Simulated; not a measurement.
This input is the reference run, ZrS₂ in the CdI2 type structure (space group P-3m1, No. 164; layered, stacked along the Cartesian z axis), computed with r2SCAN+rVV10, no spin-orbit coupling:

Input:
```yaml
crystal:
  lattice:
    - [3.6743011118, 0, 0]
    - [-1.8371505559, 3.182038104, 0]
    - [0, 0, 5.8602967481]
  atoms:
    - { symbol: Zr, position: [0, 0, 0] }
    - { symbol: S, position: [0.3333333333, 0.6666666667, 0.2461499697] }
    - { symbol: S, position: [0.6666666667, 0.3333333333, 0.7538500303] }
basis: { ecutwfc: 500, ecutrho_ratio: 4, xc_grid: 4, fft_grid_basis: typed }
kpoints: { mp_grid: { grid: [10, 10, 6] } }
hamiltonian:
  xc: r2scan
  dispersion: rvv10
  pseudopotentials: { kind: paw }
scf: { occupations: { method: fermi_dirac, width: 0.05 }, convergence: { dr2_threshold: 0.0000000003 } }
output: { forces: true, stress: true }
checkpoint: { write: state.ck, write_every: 1000 }
```

### Question
Write the input for this change: uniaxial strain ε_zz = −1.30 %, all other strain components held at zero, atoms relaxed at fixed cell.

### Answer
Input:
```yaml
crystal:
  lattice:
    - [3.6743011118, 0, 0]
    - [-1.8371505559, 3.182038104, 0]
    - [0, 0, 5.7841128904]
  atoms:
    - { symbol: Zr, position: [0, 0, 0] }
    - { symbol: S, position: [0.3333333333, 0.6666666667, 0.2461499697] }
    - { symbol: S, position: [0.6666666667, 0.3333333333, 0.7538500303] }
basis: { ecutwfc: 500, ecutrho_ratio: 4, xc_grid: 4, fft_grid_basis: typed }
kpoints: { mp_grid: { grid: [10, 10, 6] } }
hamiltonian:
  xc: r2scan
  dispersion: rvv10
  pseudopotentials: { kind: paw }
scf: { occupations: { method: fermi_dirac, width: 0.05 }, convergence: { dr2_threshold: 0.0000000003 } }
relax: { f_tol: 0.005, max_steps: 50 }
output: { forces: true, stress: true }
checkpoint: { write: state.ck, write_every: 1000 }
```
This is the input that was run.

No phonon test of stability was made.
